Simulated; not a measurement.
## The (110) surface of bcc Cr, antiferromagnetic in its 1x1 cell

The numbers are results of PBE (plane waves to 420 eV, PAW), not measurements.

Model: 10-atom slab, 8.1 Å thick at the start (thin: gaps and levels are the slab's own), 10x8x1 mesh, Fermi-Dirac 0.1 eV, dipole correction, all atoms relaxed; held to the start's symmetry, so lower structures may exist; spin-polarised, no spin-orbit, no U.

```yaml
work_function_of_the_top_face: 4.82 eV
energy_released_by_relaxation: 0.021 eV
magnetic_moment_of_the_cell: 0.00 μB
cost: roughly 17 core-minutes
```
